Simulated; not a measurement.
Start from LiCl in the rock salt structure (space group Fm-3m, No. 225; a = 5.150 Å).

(Cell as relaxed with PBE.)

Levels (PAW): PBE (420 eV, without spin-orbit coupling); r2SCAN (500 eV, without spin-orbit coupling).

Each level relaxes its own structure.

```
quantity                     PBE       r2SCAN
-------------------  -----------  -----------
volume per atom         17.08 Å³     16.70 Å³
lattice parameter a      5.150 Å      5.112 Å
band gap                 6.26 eV      7.29 eV
gap character        direct at Γ  direct at Γ
electron mass            0.47 mₑ      0.47 mₑ
```

PBE's volume per atom lies 0.38 Å³ above r2SCAN's (2.3 %); PBE's lattice parameter a lies 0.038 Å above r2SCAN's (0.7 %); PBE's band gap lies 1.03 eV below r2SCAN's; the two agree on the gap character and electron mass. Neither level is exact; r2SCAN is the comparison here, not a measurement.

Effective masses come from finite differences of ±0.01 Å⁻¹. Stability against distortions was not tested.
